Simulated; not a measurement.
```yaml
crystal:
  lattice:
    - [-4.20877, 0.00000, -6.93826]
    - [4.22420, 0.00000, -6.94756]
    - [4.21649, -7.34373, -0.00465]
  atoms:
    - { symbol: Ge, position: [0.30249, 0.63140, 0.17011] }
    - { symbol: Ge, position: [0.80725, 0.12572, 0.18169] }
    - { symbol: Ge, position: [0.29561, 0.65520, 0.65667] }
    - { symbol: Sn, position: [0.80205, 0.13065, 0.65615] }
    - { symbol: Ge, position: [0.69275, 0.37428, 0.31831] }
    - { symbol: Ge, position: [0.19751, 0.86860, 0.32989] }
    - { symbol: Sn, position: [0.69795, 0.36935, 0.84385] }
    - { symbol: Ge, position: [0.20439, 0.84480, 0.84333] }
    - { symbol: Ge, position: [0.87557, 0.55741, 0.31831] }
    - { symbol: Ge, position: [0.38239, 0.05150, 0.32989] }
    - { symbol: Ge, position: [0.88894, 0.56187, 0.84333] }
    - { symbol: Sn, position: [0.39590, 0.03680, 0.84385] }
    - { symbol: Ge, position: [0.11761, 0.44850, 0.17011] }
    - { symbol: Ge, position: [0.62443, 0.94259, 0.18169] }
    - { symbol: Sn, position: [0.10410, 0.46320, 0.65615] }
    - { symbol: Ge, position: [0.61106, 0.93813, 0.65667] }
```

The mixing enthalpy is taken against the end members in the hexagonal diamond (lonsdaleite) type (which need not be the stable form of every end member), relaxed in the same cell and mesh.

Levels used, each named beside its values: PBE (plane waves to 420 eV, PAW); PBE with spin-orbit coupling (plane waves to 420 eV, PAW); HSE06 (plane waves to 420 eV, PAW). Geometries and values that name no level are of the first. Values not marked SOC have no spin–orbit coupling. Its k-point mesh 4×4×4, Fermi–Dirac width 0.01 eV. HSE06 ran on meshes of its own (3×3×3); its edges and gaps are taken over the mesh and over extra points off it, mostly where PBE has its edges.

Problem. Give the composition and order of this alloy cell, and its volume, bond lengths, mixing enthalpy and gap.

Solution. A 16-atom cell of (Ge,Sn) started in the hexagonal diamond (lonsdaleite) structure, site fractions Ge 0.750, Sn 0.250, short-range order 0.00 among the nearest mixed sites of the first mixed sublattice (0 is random, a negative value favours unlike neighbours), space group C2/c at the end, a special quasirandom structure (SQS), which imitates a random alloy in a small periodic cell.
| Property | Value |
|---|---|
| volume per atom | 26.87 Å³ |
| Ge–Ge bonds (within 1.22 times the sum of covalent radii) | 2.538 Å on average, from 2.497 to 2.590 (18) |
| Ge–Sn bonds (within 1.22 times the sum of covalent radii) | 2.653 Å on average, from 2.646 to 2.663 (12) |
| Sn–Sn bonds (within 1.22 times the sum of covalent radii) | 2.790 Å on average, from 2.790 to 2.790 (2) |
| mixing enthalpy per site of the mixed sublattice | 48 meV |
| departure of the mean lattice parameter from Vegard's line | +0.2 % |
| PBE gap over the mesh and listed points off it | closed or nearly so |
| HSE06 gap over the 3×3×3 mesh and extra points off it | closed (0.19 eV on the mesh points alone, which miss the closing) |
| PBE+SOC gap over the mesh and listed points off it | closed or nearly so |
